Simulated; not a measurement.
Structures of equal composition on the (111) surface of fcc Ag: a layer of Ru in place of the second plane; a layer of Ru in place of the third plane. The slabs share one bottom face, and each structure is named by its start. These are constructed structures in small cells; real faces may alloy, dewet or reconstruct in larger ones, and not all known structures of the face are among them. Slabs of about 12 Å, Fermi-Dirac smearing of 0.1 eV. Bottom of the slabs: a bare face, its two planes held. Relaxed from the named starts with such symmetry as they have, on meshes of like density; energies extrapolated to zero smearing; spin only where a row says so; no spin-orbit coupling, no U. Brackets mark spin-polarised runs, whose order is one that fits the cell.

Calculation: PBE (plane waves to 420 eV, PAW).

Q: Order them by energy per 1x1 cell (lowest first) at the level PBE.

A: a layer of Ru in place of the third plane (0.000 eV), a layer of Ru in place of the second plane (0.115 eV)
